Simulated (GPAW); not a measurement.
GPAW run on a sheet of ZrSe2 (3 atoms in the cell): self-consistent single point.

Level of theory: PBE+U, GPAW PAW datasets PBE (gpaw-data 1.0.1) (plane waves; GPAW).

```
ZrSe2
1.0
    3.73673     0.00000     0.00000
   -1.86837     3.23611     0.00000
    0.00000     0.00000    17.09987
Zr Se
1 2
Direct
  0.00000   0.00000   0.50000
  0.33333   0.66667   0.59064
  0.66667   0.33333   0.40936
```

Reference input (self-consistent single point, DFT PBE, plane waves, GPAW PAW datasets PBE (gpaw-data 1.0.1)): mode = pw; ecut = 550 eV; xc = PBE; kpts = 7 7 1; mesh shift (steps) = 0 0 0; occupations.name = methfessel-paxton; occupations.width = 0.136 eV; occupations.order = 0; nbands = -7; convergence.density = 1e-05 e/electron; symmetry.symmorphic = false; symmetry.tolerance = 0.0005. This run's input differs from it in these lines:

```diff
@@ -15,6 +15,7 @@
             xc='PBE',
+            setups={'Zr': ':d,6.0'},
             kpts=(7, 7, 1),
             occupations={'name': 'methfessel-paxton', 'width': 0.136, 'order': 0},
-            nbands=-7,
-            convergence={'density': 1e-05},
+            nbands=-4,
+            convergence={'density': 1e-05, 'bands': -2},
             symmetry={'symmorphic': False, 'tolerance': 0.0005},
```

Output, abridged:

```
     iter     time        total  log10-change:
                         energy   eigst   dens
iter:   1 --:--:--   -15.164510   +0.68
iter:   2 --:--:--   -14.965053   -0.28  -1.01
iter:   3 --:--:--   -14.299308   -0.51  -1.05
iter:   4 --:--:--   -14.249249   -0.68  -1.26
iter:   5 --:--:--   -14.291580   -1.34  -1.38
iter:   6 --:--:--   -14.530520   -0.87  -1.60
iter:   7 --:--:--   -14.395225   -1.45  -1.50
iter:   8 --:--:--   -14.321421   -1.26  -1.71
iter:   9 --:--:--   -14.328351   -2.51  -2.33
iter:  10 --:--:--   -14.326990c  -2.03  -2.15
iter:  11 --:--:--   -14.326644c  -2.40  -2.48
iter:  12 --:--:--   -14.326399c  -3.07  -3.00
iter:  13 --:--:--   -14.326175c  -3.10  -3.06
iter:  14 --:--:--   -14.326372c  -3.39  -3.06
   [... 13 lines left out ...]
iter:  28 --:--:--   -14.326217c  -5.79  -4.78
iter:  29 --:--:--   -14.326217c  -5.87  -4.83
iter:  30 --:--:--   -14.326217c  -6.25  -4.93
iter:  31 --:--:--   -14.326217c  -6.37  -5.00
iter:  32 --:--:--   -14.326217c  -6.51  -5.06c
iter:  33 --:--:--   -14.326217c  -6.73  -5.13c
iter:  34 --:--:--   -14.326217c  -7.00  -5.31c
iter:  35 --:--:--   -14.326217c  -7.27  -5.43c
iter:  36 --:--:--   -14.326217c  -7.38  -5.52c
iter:  37 --:--:--   -14.326217c  -7.48c -5.60c
Converged after 37 iterations.

Dipole moment: (-0.000000, -0.000000, -0.000000) |e|*Ang

Energy contributions relative to reference atoms: (reference = -230100.635496)

Kinetic:        +31.895239
Potential:      -33.247948
External:        +0.000000
XC:             -13.264114
Entropy (-ST):   -0.000000
Local:           +0.290606
SIC:             +0.000000
--------------------------
Free energy:    -14.326217
Extrapolated:   -14.326217

Showing only first 2 kpts
 Kpt  Band  Eigenvalues  Occupancy
  0    10     -1.42363    2.00000
  0    11     -1.42362    2.00000
  0    12      1.00979    0.00000
  0    13      1.01002    0.00000

  1    10     -2.18262    2.00000
  1    11     -1.87142    2.00000
  1    12      0.83836    0.00000
  1    13      1.64499    0.00000

Fermi level: -0.78530

Gap: 1.422 eV
Transition (v -> c):
   [... lines left out ...]
Direct gap: 2.433 eV
Transition at: (s=0, k=0, n=11, [0.00, 0.00, 0.00])
Energy (eV): -14.326217

Forces in eV/Ang:
  0 Zr   -0.00000    0.00000    0.00000
  1 Se    0.00000   -0.00000    1.21143
  2 Se   -0.00000    0.00000   -1.21143

Stress tensor:
    -0.023970    -0.000000     0.000000
    -0.000000    -0.023970    -0.000000
     0.000000    -0.000000    -0.017892
Stress (GPa, Voigt): [-3.8405 -3.8405 -2.8666 -0.      0.     -0.    ]
```

The run converged in 37 iterations. GPAW prints stress with tension positive. Against the reference run the largest force goes from 0.602 to 1.211 eV/Å.

The starting cell was generated: these elements placed on a structure prototype, without a prior relaxation; it need not be a known phase or ordering of this composition. Its lattice was rescaled in the plane by a random factor within 2.5 % of one. Spin polarisation is off. The U value is a test value, and with U on an open shell several self-consistent states can exist. Forces in this geometry exceed 1 eV/Å.
